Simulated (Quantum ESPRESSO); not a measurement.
## One base run on AlNi (Pm-3m, 2 atoms in the cell) and variants with one or two settings moved

```
AlNi
1.0
    2.86514     0.00000     0.00000
    0.00000     2.86514     0.00000
    0.00000     0.00000     2.86514
Al Ni
1 1
Direct
  0.50000   0.50000   0.50000
  0.00000   0.00000   0.00000
```

Base run A: PBE, GBRV 1.5 ultrasoft (PBE) pseudopotentials run with Quantum ESPRESSO 7.5, self-consistent single point.

Its settings: ecutwfc = 50 Ry; ecutrho = 400 Ry; occupations = smearing; smearing = gaussian; degauss = 0.0147 Ry; potentials = {Al: al_pbe_v1.uspp.F.UPF, Ni: ni_pbe_v1.4.uspp.F.UPF}; K_POINTS = automatic 8 8 8 0 0 0; conv_thr = 1e-10 Ry.

The starting cell comes from a database of computed structures (which also holds hypothetical and non-ambient phases and stackings), without a prior relaxation at this level. Its lattice was rescaled by a random factor within 2.5 % of one. Spin polarisation is off. In the base run, with a pressure of about 5 GPa the cell is away from its equilibrium volume at this level.

ΔF is the free energy per atom less that of run A. A dash stands where there is no value to compare (another energy zero or no entropy term, no result, no spin, no clean gap, or a mesh too coarse for one). Total energies depend on the potentials, the functional and any Hubbard or dispersion term, so they are compared only between runs that share all of them. Run E is an exception among the dashes: Ni1 and Ni2 are two labels for the same Ni potential, so it shares the energy zero of A, and its ΔF is simply not listed.

```tsv
run	change	ΔF (meV/atom)	pressure (GPa)	k-points	valence electrons
A	base	0.00	5.27	35	21
B	lattice scaled by 1.03	12.8	-8.07	35	21
C	ecutwfc: 50 Ry → 45 Ry; ecutrho: 400 Ry → 360 Ry	0.58	5.22	35	21
D	K_POINTS: automatic 8 8 8 0 0 0 → automatic 6 6 6 0 0 0	12.1	5.41	20	21
E	cell doubled along axis 3, opposed starting moments (0 -0 2 -2 μB); pseudopotentials: {Al: al_pbe_v1.uspp.F.UPF, Ni: ni_pbe_v1.4.uspp.F.UPF} → {Al: al_pbe_v1.uspp.F.UPF, Ni1: ni_pbe_v1.4.uspp.F.UPF, Ni2: ni_pbe_v1.4.uspp.F.UPF}; K_POINTS: automatic 8 8 8 0 0 0 → automatic 8 8 4 0 0 0; nspin: default → 2	–	5.28	45	42
F	input_dft: default → rpbe [RPBE]	–	8.83	35	21
G	degauss: 0.0147 Ry → 0.002205 Ry; K_POINTS: automatic 8 8 8 0 0 0 → automatic 9 9 9 0 0 0	4.9	4.97	35	21
H	ecutrho: 400 Ry → 500 Ry	0.05	5.27	35	21
I	mixing_beta: default → 0.2; mixing_mode: default → plain	0.00	5.27	35	21
J	ecutrho: 400 Ry → 300 Ry; pseudopotentials: {Al: al_pbe_v1.uspp.F.UPF, Ni: ni_pbe_v1.4.uspp.F.UPF} → {Al: Al.pbe-n-kjpaw_psl.1.0.0.UPF, Ni: Ni.pbe-n-kjpaw_psl.1.0.0.UPF}	–	4.67	35	13
K	mixing_beta: default → 0.05	0.00	5.27	35	21
L	startingwfc: default → random	0.00	5.29	35	21
```

Run F against A: The pressure goes from 5.27 to 8.83 GPa.

Run H against A: The free energy hardly moves (within 1 meV/atom) and the pressure stays at 5.27 GPa.
